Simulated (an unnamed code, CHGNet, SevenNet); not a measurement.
**Volume per atom of tetragonal perovskite PbTiO3 at several levels of theory**

No measured value is used here.

```csv
level (code),value (Å³/atom)
CHGNet 0.3.0 (CHGNet),…
CHGNet-r²SCAN (CHGNet),12.86
SevenNet-l3i5 (SevenNet),14.14
LDA (unnamed code),12.05
PBEsol (unnamed code),…
r²SCAN (unnamed code),13.24
```

**Question.** What belongs in the gaps?

**Answer.** 
- CHGNet 0.3.0 (CHGNet), value (Å³/atom): 14.49
- PBEsol (unnamed code), value (Å³/atom): 12.71

Density-functional levels without +SOC have no spin–orbit coupling. Cutoffs differ between the levels. The unnamed code's density-functional and Hartree–Fock values are scalar-relativistic unless marked +SOC, with PAW data made under PBE.

Machine-learned potentials (CHGNet 0.3.0, CHGNet-r²SCAN, SevenNet-l3i5) are trained on DFT data, which may include these solids.
